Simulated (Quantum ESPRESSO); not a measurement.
A self-consistent single point of GaAgSe2 (I-42d, 8 atoms in the cell) with Quantum ESPRESSO.

Method of the run: PBE, PseudoDojo standard norm-conserving (PBE) pseudopotentials (plane waves; Quantum ESPRESSO).

The change in words: lattice scaled by 0.98. Reference geometry:
```
CELL_PARAMETERS angstrom
     -2.93071     2.93071     5.43454
      2.93071    -2.93071     5.43454
      2.93071     2.93071    -5.43454
ATOMIC_POSITIONS crystal
  Ga 0.25000 0.75000 0.50000
  Ga 0.50000 0.50000 0.00000
  Ag 0.00000 0.00000 0.00000
  Ag 0.75000 0.25000 0.50000
  Se 0.59336 0.62500 0.46836
  Se 0.37500 0.84336 0.96836
  Se 0.15664 0.12500 0.53164
  Se 0.87500 0.40664 0.03164
```

Reference input (self-consistent single point, DFT, PBE, plane waves, PseudoDojo standard norm-conserving (PBE) pseudopotentials): ecutwfc = 90 Ry; occupations = smearing; smearing = fermi-dirac; degauss = 0.00147 Ry; potentials = {Ga: Ga.upf, Ag: Ag.upf, Se: Se.upf}; K_POINTS = automatic 3 3 3 0 0 0; conv_thr = 1e-10 Ry; mixing_beta = 0.3. This run's input differs from it in these lines:

```diff
@@ -25,5 +25,5 @@
 CELL_PARAMETERS bohr
-  -5.538235471     5.538235471    10.269790324
-   5.538235471    -5.538235471    10.269790324
-   5.538235471     5.538235471   -10.269790324
+  -5.427471064     5.427471064    10.064394101
+   5.427471064    -5.427471064    10.064394101
+   5.427471064     5.427471064   -10.064394101
 ATOMIC_POSITIONS crystal
```

Output (repeated stretches shortened):

```
     Self-consistent Calculation

     iteration #  1     ecut=    90.00 Ry     beta= 0.30

     Threshold (ethr) on eigenvalues was too large:
     Diagonalizing with lowered threshold

     total energy              =   -1896.01906165 Ry
     estimated scf accuracy    <       0.25886479 Ry

     iteration #  2     ecut=    90.00 Ry     beta= 0.30

     total energy              =   -1896.04499493 Ry
     estimated scf accuracy    <       0.03952408 Ry

     iteration #  3     ecut=    90.00 Ry     beta= 0.30

     total energy              =   -1896.04590047 Ry
     estimated scf accuracy    <       0.01124730 Ry

   [... 8 blocks of this kind left out ...]

     iteration # 12     ecut=    90.00 Ry     beta= 0.30

     total energy              =   -1896.04659491 Ry
     estimated scf accuracy    <          1.4E-10 Ry

     iteration # 13     ecut=    90.00 Ry     beta= 0.30
     End of self-consistent calculation

   [... 7 lines left out ...]

   [... 7 lines left out ...]

     the Fermi energy is    10.7062 ev

!    total energy              =   -1896.04659491 Ry
     estimated scf accuracy    <          1.2E-11 Ry
     smearing contrib. (-TS)   =      -0.00000000 Ry
     internal energy E=F+TS    =   -1896.04659491 Ry

     convergence has been achieved in  13 iterations

     Forces acting on atoms (cartesian axes, Ry/au):

     atom    1 type  1   force =    -0.00000000   -0.00000000    0.00000000
     atom    2 type  1   force =     0.00000000    0.00000000    0.00000000
     atom    3 type  2   force =    -0.00000000    0.00000000    0.00000000
     atom    4 type  2   force =     0.00000000    0.00000000    0.00000000
     atom    5 type  3   force =     0.00000000    0.01924144    0.00000000
   [... lines left out ...]

     Total force =     0.038483     Total SCF correction =     0.000014

          total   stress  (Ry/bohr**3)                   (kbar)     P=      121.71
   0.00084710   0.00000000  -0.00000000          124.61        0.00       -0.00
   0.00000000   0.00084710  -0.00000000            0.00      124.61       -0.00
  -0.00000000   0.00000000   0.00078792           -0.00        0.00      115.91

   JOB DONE.
```

The run converged in 13 iterations. Against the reference run the free energy rises by 78.9 meV/atom, the pressure goes from 6.55 to 12.17 GPa, the largest force goes from 0.340 to 0.495 eV/Å and the gap on the mesh goes from 0.565 to 0.785 eV.

The starting cell comes from a database of computed structures (which also holds hypothetical and non-ambient phases and stackings), without a prior relaxation at this level. Its lattice was rescaled by a random factor within 2.5 % of one. For this run, on top of that: lattice scaled by 0.98. With a pressure of about 12 GPa the cell is away from its equilibrium volume at this level.

Cost on one core of a shared machine: roughly 2 min.
